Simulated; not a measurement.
Antifluorite Rb₂S was calculated with revPBE (PAW).

Run with plane-wave cutoff 520 eV, 8×8×8 k mesh, Fermi–Dirac smearing 0.01 eV, scalar-relativistic PAW data made under PBE.

Pressure at four volumes; x = ln(V/42.359 Å³). One pressure is withheld.

| V (Å³/atom) | x | P (GPa) |
|---|---|---|
| 39.818 | -0.0619 | ? |
| 40.665 | -0.0408 | 0.601 |
| 42.359 | 0.0000 | 0.000 |
| 44.901 | 0.0583 | -0.689 |

### Question
Pass a parabola P(x) through the three rows shown, estimate the bulk modulus and its pressure derivative near zero pressure, and predict the withheld pressure.

### Answer
Slopes between the rows: (0.000 − (0.601))/(0.0000 − (-0.0408)) = -14.73 and (-0.689 − (0.000))/(0.0583 − (0.0000)) = -11.82 GPa. Their difference over the span 0.0991 is c = 2.91/0.0991 = 29.4 GPa, so P(x) = 0.601 + (-14.73)(x − (-0.0408)) + 29.4 (x − (-0.0408))(x − (0.0000)). At the middle row B = −dP/dx = −[-14.73 + 29.4 × 0.0408] = 13.5 GPa, and B′ = dB/dP = 2c/B = 4.4. At x = -0.0619 the parabola gives 0.950 GPa; the run gives 0.954 GPa. The Birch–Murnaghan fit to the energies at all volumes has B0 = 13.4 GPa and B′ = 4.4.

Note: the cell is over a tenth larger than the published one: the level's own overestimate first of all, though another phase or state, or a fault of the published cell, is possible.
